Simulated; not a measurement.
Input and output of a self-consistent single point for CdF2 (I4mm, 3 atoms in the cell) (unnamed code).

Method: PBEsol, PAW files made with PBE (plane waves; the unnamed code).

```
CELL_PARAMETERS angstrom
      0.00000     2.68691     2.68691
      2.68691     0.00000     2.68691
      2.68691     2.68691     0.00000
ATOMIC_POSITIONS crystal
  Cd 0.00930 0.00930 0.99070
  F  0.25000 0.25000 0.25000
  F  0.75000 0.75000 0.75000
```

Reference input (self-consistent single point, DFT, PBEsol, plane waves, PAW files made with PBE): basis.ecutwfc = 420 eV; kpoints.mp_grid.grid = 8 8 8; hamiltonian.xc = pbesol; hamiltonian.pseudopotentials = {kind: paw} (the program's default PAW files); scf.occupations.method = fermi_dirac; scf.occupations.width = 0.02 eV. This run's input differs from it in these lines:

Unnamed-code input:
```diff
@@ -11,3 +11,3 @@
 basis:
-  ecutwfc: 420.0
+  ecutwfc: 170.0
 kpoints:
```

Output (repeated stretches shortened):

```
SCF iter   1: F=—  HF=-9741.599743 eV  |F-HF|=—  |Δ(HF+E_count)|=         —  Δρ=4.53e-1  dr2=4.06e1  ethr=3.10e-3  ⟨swp⟩=3.9  Hψ=4640  notcnv=0
all-band conjugate gradients solve this SCF's bands
preconditioner: auto → none
SCF iter   2: F=—  HF=-9728.714952 eV  |F-HF|=—  |Δ(HF+E_count)|=    1.29e1  Δρ=1.35e-1  dr2=5.52e0  ethr=3.10e-3  ⟨swp⟩=3.0  Hψ=3681  notcnv=0
   [... lines left out ...]
SCF iter   9: F=—  HF=-9726.945043 eV  |F-HF|=—  |Δ(HF+E_count)|=   2.31e-6  Δρ=9.24e-5  dr2=1.59e-6  ethr=2.48e-8  ⟨swp⟩=2.4  Hψ=1816  notcnv=0
SCF iter  10: F=-9726.945042 eV  HF=-9726.945042 eV  |F-HF|=2.93e-8  |Δ(HF+E_count)|=   4.74e-7  Δρ=1.67e-5  dr2=4.76e-8  ethr=2.94e-10  ⟨swp⟩=2.3  Hψ=4549  notcnv=0
the search or the solves at the SCF's close seem to have found levels that the self-consistency loop had missed (the run counts 1) …
SCF 1 converged in 10 iterations: F = -9726.945042 eV  dr2 = 4.76e-8
the forces of this run sum to 2.284e-2 eV/Å along one axis, over √3 times 1.000e-2 eV/Å (the walk's relax.f_tol, or that key's default on a run that moves no …
Free energy (F): -9726.945042 eV
Internal energy: -9726.945042 eV  (E = F + TS)
E sigma→0 (E₀):  -9726.945042 eV
Fermi energy:    8.020288 eV
--- Forces (eV/Å), atoms counted from 1 ---
  atom   1  Cd     0.00000000     0.00000000    -1.30849276
  atom   2  F      0.00000000     0.00000000     0.66566838
  atom   3  F      0.00000000    -0.00000000     0.66566838
--- Stress (GPa, compression-positive) ---
       14.345782       0.000000       0.000000
        0.000000      14.345782       0.000000
        0.000000       0.000000      13.663880
  P = ⅓ Tr σ = 14.1185 GPa (141.185 kbar)
  The stress holds the Pulay correction. Without it, at fixed plane waves, as pw.x and ABINIT print it: P = -846.0673 GPa
```

The run converged in 10 iterations. Against the reference run the free energy goes up by 19.7 eV/atom, the pressure goes from 0.76 to 14.12 GPa, the largest force goes from 0.251 to 1.308 eV/Å and the gap on the mesh goes from 2.958 to 2.146 eV.

The starting cell has typed, rounded lattice constants, without a prior relaxation at this level. Its lattice was rescaled by up to half a per cent. One atom was moved a little off its site on purpose. The largest force, 1.308 eV/Å, is mostly an artefact of the low cutoff: at 420 eV the same geometry gives 0.251 eV/Å. The unnamed code's pressure includes its estimate of the finite-basis (Pulay) stress. Without the estimate this run gives -846.07 GPa. The cutoff lies below the one recommended for these files.
